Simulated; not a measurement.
We consider antifluorite Li₂Se, described by Hartree–Fock (plane waves, PAW).

Run with plane-wave cutoff 460 eV, 8×8×8 k mesh, Fermi–Dirac smearing 0.01 eV, scalar-relativistic PAW data made under PBE.

Cell (relaxed at this level):

```cif
data_Li2Se
_chemical_formula_sum 'Li2 Se1'
_space_group_name_H-M_alt 'P 1'
_space_group_IT_number 1
_cell_length_a 4.33024
_cell_length_b 4.33024
_cell_length_c 4.33024
_cell_angle_alpha 60.000
_cell_angle_beta 60.000
_cell_angle_gamma 60.000
loop_
_space_group_symop_operation_xyz
  'x, y, z'
loop_
_atom_site_label
_atom_site_type_symbol
_atom_site_fract_x
_atom_site_fract_y
_atom_site_fract_z
_atom_site_occupancy
Li1 Li 0.25000 0.25000 0.25000 1
Li2 Li 0.75000 0.75000 0.75000 1
Se1 Se 0.00000 0.00000 0.00000 1
```

### Question
What does this level give for the bulk modulus, band gap and smallest direct gap on the k points sampled?

### Answer

* **bulk modulus**: 32.6 GPa
* **band gap**: 9.53 eV (on the SCF k mesh) (indirect)
* **smallest direct gap on the k points sampled**: 10.15 eV

Spin–orbit coupling is not included.

Computed values are for the static lattice.

It cost very roughly 10 core-minutes of CPU time.

The program is a quantum-chemistry and plane-wave code.
